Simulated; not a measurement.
A structure of (CsPbCl3)4/(CsPbBr3)4 cubic perovskite (001) superlattice on CsPbBr3 +2.0% (CsPbCl3 and CsPbBr3 held in this type, which need not be the stable form; untilted, as the cell's symmetry holds it, where a distortion can lie lower) off equilibrium:

```yaml
crystal:
  lattice:
    - [6.12000, 0.00000, 0.00000]
    - [0.00000, 6.12000, 0.00000]
    - [0.00000, 0.00000, 45.49200]
  atoms:
    - { symbol: Cs, position: [0.00000, 0.00000, 0.00000] }
    - { symbol: Cl, position: [0.50000, 0.50000, 0.00000] }
    - { symbol: Pb, position: [0.50000, 0.50000, 0.05998] }
    - { symbol: Cl, position: [0.50000, 0.00000, 0.05998] }
    - { symbol: Cl, position: [0.00000, 0.50000, 0.05998] }
    - { symbol: Cs, position: [0.00000, 0.00000, 0.11996] }
    - { symbol: Cl, position: [0.50000, 0.50000, 0.11996] }
    - { symbol: Pb, position: [0.50000, 0.50000, 0.17993] }
    - { symbol: Cl, position: [0.50000, 0.00000, 0.17993] }
    - { symbol: Cl, position: [0.00000, 0.50000, 0.17993] }
    - { symbol: Cs, position: [0.00000, 0.00000, 0.23991] }
    - { symbol: Cl, position: [0.50000, 0.50000, 0.23991] }
    - { symbol: Pb, position: [0.50000, 0.50000, 0.29989] }
    - { symbol: Cl, position: [0.50000, 0.00000, 0.29989] }
    - { symbol: Cl, position: [0.00000, 0.50000, 0.29989] }
    - { symbol: Cs, position: [0.00000, 0.00000, 0.35987] }
    - { symbol: Cl, position: [0.50000, 0.50000, 0.35987] }
    - { symbol: Pb, position: [0.50000, 0.50000, 0.41984] }
    - { symbol: Cl, position: [0.50000, 0.00000, 0.41984] }
    - { symbol: Cl, position: [0.00000, 0.50000, 0.41984] }
    - { symbol: Cs, position: [0.00000, 0.00000, 0.48234] }
    - { symbol: Br, position: [0.50000, 0.50000, 0.48234] }
    - { symbol: Pb, position: [0.50000, 0.50000, 0.54737] }
    - { symbol: Br, position: [0.50000, 0.00000, 0.54737] }
    - { symbol: Br, position: [0.00000, 0.50000, 0.54737] }
    - { symbol: Cs, position: [0.00000, 0.00000, 0.61239] }
    - { symbol: Br, position: [0.50000, 0.50000, 0.61239] }
    - { symbol: Pb, position: [0.50000, 0.50000, 0.67741] }
    - { symbol: Br, position: [0.50000, 0.00000, 0.67741] }
    - { symbol: Br, position: [0.00000, 0.50000, 0.67741] }
    - { symbol: Cs, position: [0.00000, 0.00000, 0.74243] }
    - { symbol: Br, position: [0.50000, 0.50000, 0.74243] }
    - { symbol: Pb, position: [0.50000, 0.50000, 0.80746] }
    - { symbol: Br, position: [0.50000, 0.00000, 0.80746] }
    - { symbol: Br, position: [0.00000, 0.50000, 0.80746] }
    - { symbol: Cs, position: [0.00000, 0.00000, 0.87248] }
    - { symbol: Br, position: [0.50000, 0.50000, 0.87248] }
    - { symbol: Pb, position: [0.50000, 0.50000, 0.93750] }
    - { symbol: Br, position: [0.50000, 0.00000, 0.93750] }
    - { symbol: Br, position: [0.00000, 0.50000, 0.93750] }
```

Calculation: PBE (plane waves to 420 eV, PAW). No spin–orbit coupling. Its k-point mesh 4×4×1, Fermi–Dirac width 0.01 eV.

**Question.** What forces act on the atoms (eV/Å, in the order given), and what is the pressure?

**Answer.** 
```csv
atom,Fx,Fy,Fz
Cs1,0.000,0.000,0.058
Cl2,0.000,0.000,-0.427
Pb3,0.000,0.000,-0.054
Cl4,0.000,0.000,0.001
Cl5,0.000,0.000,0.001
Cs6,0.000,0.000,-0.001
Cl7,0.000,0.000,0.004
Pb8,0.000,0.000,-0.004
Cl9,0.000,0.000,0.001
Cl10,0.000,0.000,0.001
Cs11,0.000,0.000,0.000
Cl12,0.000,0.000,0.006
Pb13,0.000,0.000,-0.005
Cl14,0.000,0.000,-0.001
Cl15,0.000,0.000,-0.001
Cs16,0.000,0.000,0.012
Cl17,0.000,0.000,0.027
Pb18,0.000,0.000,-0.105
Cl19,0.000,0.000,-0.002
Cl20,0.000,0.000,-0.002
Cs21,0.000,0.000,-0.051
Br22,0.000,0.000,0.442
Pb23,0.000,0.000,0.029
Br24,0.000,0.000,-0.002
Br25,0.000,0.000,-0.002
Cs26,0.000,0.000,0.001
Br27,0.000,0.000,0.004
Pb28,0.000,0.000,-0.002
Br29,0.000,0.000,0.000
Br30,0.000,0.000,0.000
Cs31,0.000,0.000,-0.001
Br32,0.000,0.000,0.002
Pb33,0.000,0.000,-0.003
Br34,0.000,0.000,0.002
Br35,0.000,0.000,0.002
Cs36,0.000,0.000,-0.010
Br37,0.000,0.000,-0.011
Pb38,0.000,0.000,0.094
Br39,0.000,0.000,0.000
Br40,0.000,0.000,0.000
```

Pressure: -0.61 GPa.
